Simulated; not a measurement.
Electronic density of states of amorphous Si24O48Co, density 2.37 g/cm³, on a 2×2×2 Γ-centred mesh with a Gaussian width of 0.1 eV; energies count from the Fermi level, whose place inside the gap is arbitrary. Cell and mesh are small, so fine structure isn't converged. These are PBE, scalar-relativistic without spin-orbit coupling (plane waves to 420 eV, PAW) values and carry that method's errors. Sampling: a 2×2×2 Γ-centred mesh; Fermi-Dirac width 0.01 eV; collinear spin, started from moments on atoms; no Hubbard U, moments started parallel, and no other order was tried (at the end a net moment of 1.0 μB, with unpaired spins of both signs, a broken-symmetry state; no other order was tried). In the spin-polarised cell the level spacing at the Fermi energy can part levels of unlike spin. At PBE the levels at the filled edge of the gap are localised (band-tail or defect states).

It comes from a melt-quench run on a machine-learned potential (CHGNet), relaxed afterwards by DFT. O atoms were pushed apart under 1.9 Å during the dynamics, to hinder bonds among them. The hot cell started wider than the set density and was brought back towards it in steps. It is the lowest in DFT energy of 2 quenches. It is a model cell: composition and starting density were chosen by hand, and all elements were melted together. No dispersion term was used. Its density started from a set value of 2.27 and ended at 2.37 g/cm³. Cooling (nominally 480 K/ps over its main leg) ran many orders faster than in experiment, which tends to leave more defects and strain. Values belong to this one cell and scatter from quench to quench. Volume and shape were free in the relaxation. On a 2×2×2 Γ-centred mesh force components of up to 0.16 eV/Å stay, since the relaxation ran on the zone centre alone.

| E - EF (eV) | states/(eV atom) |
|---|---|
| -12.00 | 0.19 |
| -11.90 | 0.21 |
| -11.80 | 0.22 |
| -11.70 | 0.22 |
| -11.60 | 0.21 |
| -11.50 | 0.19 |
| -11.40 | 0.16 |
| -11.30 | 0.19 |
| -11.20 | 0.18 |
| -11.10 | 0.17 |
| -11.00 | 0.19 |
| -10.90 | 0.22 |
| -10.80 | 0.23 |
| -10.70 | 0.19 |
| -10.60 | 0.22 |
| -10.50 | 0.26 |
| -10.40 | 0.29 |
| -10.30 | 0.35 |
| -10.20 | 0.44 |
| -10.10 | 0.53 |
| -10.00 | 0.63 |
| -9.90 | 0.59 |
| -9.80 | 0.53 |
| -9.70 | 0.54 |
| -9.60 | 0.52 |
| -9.50 | 0.48 |
| -9.40 | 0.47 |
| -9.30 | 0.37 |
| -9.20 | 0.26 |
| -9.10 | 0.27 |
| -9.00 | 0.29 |
| -8.90 | 0.26 |
| -8.80 | 0.21 |
| -8.70 | 0.28 |
| -8.60 | 0.42 |
| -8.50 | 0.42 |
| -8.40 | 0.29 |
| -8.30 | 0.19 |
| -8.20 | 0.19 |
| -8.10 | 0.32 |
| -8.00 | 0.41 |
| -7.90 | 0.32 |
| -7.80 | 0.31 |
| -7.70 | 0.46 |
| -7.60 | 0.62 |
| -7.50 | 0.73 |
| -7.40 | 0.71 |
| -7.30 | 0.62 |
| -7.20 | 0.66 |
| -7.10 | 0.74 |
| -7.00 | 0.78 |
| -6.90 | 0.69 |
| -6.80 | 0.71 |
| -6.70 | 0.79 |
| -6.60 | 0.85 |
| -6.50 | 0.92 |
| -6.40 | 0.90 |
| -6.30 | 0.92 |
| -6.20 | 0.93 |
| -6.10 | 0.89 |
| -6.00 | 0.83 |
| -5.90 | 0.83 |
| -5.80 | 0.79 |
| -5.70 | 0.84 |
| -5.60 | 0.85 |
| -5.50 | 0.80 |
| -5.40 | 0.75 |
| -5.30 | 0.78 |
| -5.20 | 0.75 |
| -5.10 | 0.65 |
| -5.00 | 0.59 |
| -4.90 | 0.57 |
| -4.80 | 0.48 |
| -4.70 | 0.30 |
| -4.60 | 0.29 |
| -4.50 | 0.10 |
| -4.40 | 0.01 |
| -4.30 | 0.00 |
| -4.20 | 0.00 |
| -4.10 | 0.00 |
| -4.00 | 0.00 |
| -3.90 | 0.00 |
| -3.80 | 0.00 |
| -3.70 | 0.00 |
| -3.60 | 0.00 |
| -3.50 | 0.00 |
| -3.40 | 0.00 |
| -3.30 | 0.00 |
| -3.20 | 0.00 |
| -3.10 | 0.00 |
| -3.00 | 0.00 |
| -2.90 | 0.00 |
| -2.80 | 0.00 |
| -2.70 | 0.00 |
| -2.60 | 0.00 |
| -2.50 | 0.00 |
| -2.40 | 0.00 |
| -2.30 | 0.00 |
| -2.20 | 0.00 |
| -2.10 | 0.00 |
| -2.00 | 0.00 |
| -1.90 | 0.00 |
| -1.80 | 0.01 |
| -1.70 | 0.06 |
| -1.60 | 0.10 |
| -1.50 | 0.08 |
| -1.40 | 0.04 |
| -1.30 | 0.08 |
| -1.20 | 0.10 |
| -1.10 | 0.11 |
| -1.00 | 0.15 |
| -0.90 | 0.11 |
| -0.80 | 0.08 |
| -0.70 | 0.07 |
| -0.60 | 0.09 |
| -0.50 | 0.09 |
| -0.40 | 0.05 |
| -0.30 | 0.01 |
| -0.20 | 0.00 |
| -0.10 | 0.00 |
| 0.00 | 0.00 |
| 0.10 | 0.00 |
| 0.20 | 0.00 |
| 0.30 | 0.00 |
| 0.40 | 0.01 |
| 0.50 | 0.02 |
| 0.60 | 0.01 |
| 0.70 | 0.03 |
| 0.80 | 0.07 |
| 0.90 | 0.07 |
| 1.00 | 0.07 |
| 1.10 | 0.08 |
| 1.20 | 0.07 |
| 1.30 | 0.06 |
| 1.40 | 0.08 |
| 1.50 | 0.11 |
| 1.60 | 0.14 |
| 1.70 | 0.12 |
| 1.80 | 0.08 |
| 1.90 | 0.06 |
| 2.00 | 0.06 |
| 2.10 | 0.11 |
| 2.20 | 0.13 |
| 2.30 | 0.08 |
| 2.40 | 0.11 |
| 2.50 | 0.18 |
| 2.60 | 0.18 |
| 2.70 | 0.21 |
| 2.80 | 0.21 |
| 2.90 | 0.19 |
| 3.00 | 0.21 |
| 3.10 | 0.23 |
| 3.20 | 0.25 |
| 3.30 | 0.33 |
| 3.40 | 0.33 |
| 3.50 | 0.34 |
| 3.60 | 0.38 |
| 3.70 | 0.35 |
| 3.80 | 0.37 |
| 3.90 | 0.41 |
| 4.00 | 0.42 |
| 4.10 | 0.49 |
| 4.20 | 0.50 |
| 4.30 | 0.48 |
| 4.40 | 0.53 |
| 4.50 | 0.58 |

The level spacing at the Fermi energy on this mesh is 0.89 eV; the broadening fills part of it in the curve.
